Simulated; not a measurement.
**Response to strain in C**

Consider C in the diamond structure (space group Fd-3m, No. 227).

```yaml
crystal:
  lattice:
    - [0.00000, 1.78579, 1.78579]
    - [1.78579, 0.00000, 1.78579]
    - [1.78579, 1.78579, 0.00000]
  atoms:
    - { symbol: C, position: [0.00000, 0.00000, 0.00000] }
    - { symbol: C, position: [0.25000, 0.25000, 0.25000] }
```

Cartesian axes are those of the cell as printed.

Strains are applied to the cell and any free atomic positions relax; under biaxial strain the out-of-plane vector relaxes too.

All numbers come from plane-wave PAW DFT at the PBE level (unnamed code 420 eV), spin-orbit coupling left out.

Candidates:
(a) biaxial strain −2.08 %, plane normal [111], relaxed out of plane
(b) biaxial strain +1.25 %, plane normal [111], relaxed out of plane
(c) biaxial strain +0.83 %, plane normal [111], relaxed out of plane
(d) biaxial strain +2.08 %, plane normal [111], relaxed out of plane

For the base:

| Quantity | Value |
|---|---|
| Band gap | 4.13 eV |

Task: Order them by band gap, lowest first.

Result: (d) biaxial strain +2.08 %, plane normal [111], relaxed out of plane (4.02 eV), (b) biaxial strain +1.25 %, plane normal [111], relaxed out of plane (4.06 eV), (c) biaxial strain +0.83 %, plane normal [111], relaxed out of plane (4.08 eV), (a) biaxial strain −2.08 %, plane normal [111], relaxed out of plane (4.16 eV)

No phonon test of stability was made.
